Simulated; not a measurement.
**Several settings converged on Ni₃Si (P4mm, 4 atoms in the cell)**

```
Ni3Si
1.0
    3.52755     0.00000     0.00000
    0.00000     3.52755     0.00000
    0.00000     0.00000     3.52755
Si Ni
1 3
Direct
  0.00000   0.00000   0.01417
  0.00000   0.50000   0.50000
  0.50000   0.00000   0.50000
  0.50000   0.50000   0.00000
```

Base method: PBE (plane waves, PAW).

Base settings: basis.ecutwfc = 420 eV; kpoints.mp_grid.grid = 9 9 9; hamiltonian.xc = pbe; hamiltonian.pseudopotentials = {kind: paw} (the program's default PAW files); scf.occupations.method = gaussian; scf.occupations.width = 0.1 eV.

The count of work is k-points × plane waves × bands × iterations; it is no time. Core times come from one kind of shared machine, to one figure; runs under 30 s give none.

**The width of Fermi-Dirac smearing**

In this ladder: kpoints.mp_grid.grid = 15 15 15; scf.occupations.method = fermi_dirac.

Narrow widths need finer meshes than wide ones, so the last steps can hold mesh noise.

Only quantities that move along the ladder and can be compared are tabulated; pressure and forces are left out, as mesh noise rules them at narrow widths.

```csv
scf.occupations.width,free energy less the last step's (meV/atom),energy extrapolated to zero width less the last step's (meV/atom)
1 eV,-1257.24,-55.13
0.5 eV,-306.35,25.15
0.3 eV,-95.45,15.68
0.2 eV,-35.91,5.66
0.1 eV,-6.34,0.15
0.05 eV,0.00,0.00
```

Widest scf.occupations.width that holds the free energy within 5 meV/atom: not settled: the last two steps still differ by 6.3 meV/atom, over half the tolerance, so the ladder does not show it.

Widest scf.occupations.width that holds the energy extrapolated to zero width within 1 meV/atom of the last step, with all finer ones: 0.1 eV; the step before is off by 5.7 meV/atom.

The extrapolation to zero width removes most of the smearing's effect on the energy.

**The width of Methfessel-Paxton smearing**

In this ladder: kpoints.mp_grid.grid = 15 15 15; scf.occupations.method = methfessel_paxton.

Narrow widths need finer meshes than wide ones, so the last steps can hold mesh noise.

Only quantities that move along the ladder and can be compared are tabulated; pressure and forces are left out, as mesh noise rules them at narrow widths.

| scf.occupations.width | free energy less the last step's (meV/atom) |
|---|---|
| 0.5 eV | 6.86 |
| 0.3 eV | 1.01 |
| 0.2 eV | 0.23 |
| 0.1 eV | -0.05 |
| 0.05 eV | 0.00 |

Widest scf.occupations.width that holds the free energy within 5 meV/atom of the last step, with all finer ones: 0.3 eV; the step before is off by 6.9 meV/atom.

**The mesh under tetrahedron occupations**

In this ladder: scf.occupations.method = tetrahedron; scf.occupations.width = default.

Only quantities that move along the ladder and can be compared are tabulated.

```csv
kpoints.mp_grid.grid,free energy less the last step's (meV/atom),pressure (GPa),count of work / last,core time / last (rough)
4 4 4,-5.15,-3.50,0.020,–
5 5 5,-1.64,-3.64,0.018,–
6 6 6,0.28,-3.55,0.043,–
7 7 7,-1.00,-3.61,0.043,–
9 9 9,-0.06,-3.60,0.089,–
11 11 11,0.12,-3.60,0.13,–
14 14 14,0.08,-3.60,0.34,0.3
17 17 17,0.02,-3.61,0.43,0.6
22 22 22,0.00,-3.61,1.0,1
```

Coarsest kpoints.mp_grid.grid that holds the free energy within 2 meV/atom of the last step, with all finer ones: 5 5 5, at 0.018 of the last step's count of work; the step before is off by 5.1 meV/atom.

Coarsest kpoints.mp_grid.grid that holds the pressure within 0.1 GPa of the last step, with all finer ones: 5 5 5, at 0.018 of the last step's count of work; the step before is off by 0.11 GPa.

On the base run: the starting cell has typed, rounded lattice constants, without a prior relaxation at this level. Its lattice was rescaled by up to half a per cent. One atom was moved a little off its site on purpose. Spin polarisation is off. In the base run, with a pressure of about -4 GPa the cell is away from its equilibrium volume at this level. The program's pressure includes its estimate of the finite-basis (Pulay) stress.

Left out of this page: 4 runs of the series outside the window shown, repeating another row's setting, or not comparable; 1 run of the series unsound by tests on forces, stress, charge or solver warnings.

Keys are those of the program.
